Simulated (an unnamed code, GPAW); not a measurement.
An unnamed-code input for a self-consistent single point of CsCl (Pm-3m, 2 atoms in the cell) (DFT, LDA (PW92), plane waves, PAW files made with PBE):

Unnamed-code input:
```yaml
crystal:
  lattice:
    - [4.115937, 0.000000, 0.000000]
    - [0.000000, 4.115937, 0.000000]
    - [0.000000, 0.000000, 4.115937]
  atoms:
    - { symbol: Cs, position: [0.000000, 0.000000, 0.000000] }
    - { symbol: Cl, position: [0.500000, 0.500000, 0.500000] }
basis:
  ecutwfc: 420.0 eV
kpoints:
  mp_grid: { grid: [4, 4, 4] }
hamiltonian:
  xc: lda
  pseudopotentials: { paw: { folder: ./paw }, kind: paw }
scf:
  occupations: { method: fermi_dirac, width: 0.01 eV }
output:
  forces: true
  eigenvalues: true
  stress: true
```

**Question.** Translate this input to GPAW.

**Answer.** This is the input that was run; spellings and numerical settings could be chosen otherwise.

```python
from ase import Atoms
from ase.units import GPa
from gpaw import GPAW, PW, FermiDirac

atoms = Atoms(['Cs', 'Cl'],
              cell=[[4.115937, 0.000000, 0.000000],
                    [0.000000, 4.115937, 0.000000],
                    [0.000000, 0.000000, 4.115937]],
              positions=[[0.000000, 0.000000, 0.000000],
                         [2.057968, 2.057968, 2.057968]],
              pbc=True)

calc = GPAW(mode=PW(550),
            xc='LDA',
            kpts={'size': (4, 4, 4), 'gamma': True},
            occupations=FermiDirac(0.01),
            nbands=-8,
            convergence={'forces': 0.001, 'bands': -6},
            symmetry={'symmorphic': False, 'tolerance': 0.0005},
            maxiter=120,
            txt='-')

atoms.calc = calc

energy = atoms.get_potential_energy()
print('Energy (eV):', round(energy, 6))
forces = atoms.get_forces()
print('Forces (eV/Ang):')
print(forces.round(5))
stress = atoms.get_stress()
print('Stress (GPa, Voigt):', (stress / GPa).round(4))
```

Basis settings and potentials, where a program has them, do not carry over. This input uses DFT LDA (Perdew-Wang 92), plane waves, GPAW PAW datasets LDA (gpaw-data 1.0.1). LDA parametrisations can differ slightly between programs.

The starting cell comes from a database of computed structures (which also holds hypothetical and non-ambient phases and stackings), without a prior relaxation at this level. Its lattice was rescaled by a random factor within 2.5 % of one.
